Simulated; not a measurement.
Lattice thermal conductivity (direction average) of zinc blende ZnS from the linearised phonon Boltzmann equation (three-phonon plus isotope scattering), LDA density-functional theory (plane waves, PAW); third-order constants from a 54-atom supercell out to 4.8 Å, harmonic mesh 6×6×6, k mesh 6×6×6, scattering mesh 17×17×17. Another polymorph of this substance is known too; which is more stable was not tested here. Dynamical quadrupoles are not included in the interpolation of the phonons between the solved wave vectors. Unless called populations, κ holds the coherence term between modes besides the Boltzmann populations.

| T (K) | κ (W/m/K) |
|---|---|
| 200 | ? |
| 250 | 80.4 |
| 300 | 69.2 |
| 400 | 54.7 |
| 500 | 45.6 |
| 600 | 39.2 |
| 800 | 30.8 |

Problem. Fit a power law y = A x^b to κ (y) against T (x) over the rows shown, predict the withheld row, and say how far to trust it.

Solution. With u = ln x and v = ln y, the means are 6.085 and 3.924, Σ(u−ū)(v−v̄) = -0.7784 and Σ(u−ū)² = 0.9453, so the slope is -0.823 and the intercept 8.935. The largest residual of the fit is 0.12. At x = 200 it predicts 96.7; the computed value is 97.2, so the extrapolation misses by -0.5 (-0.5 %). The form of the fit is imposed, not derived, and one withheld row is a single test of it.

Computed at 300 K against measurement: lattice thermal conductivity 69.2 computed, 27 measured W/(m K) (+156 %; Cormac Toher, Corey Oses, Jose J. Plata et al., Physical Review Materials (2017), arXiv:1611.05714).  

Supercell, cutoff and meshes were set by a common rule and not converged for this crystal in particular.

Whether this phase is the stable one at each condition was not tested.

The PAW data sets were generated under PBE and serve the other functionals too.

The program is a code for electronic structure.
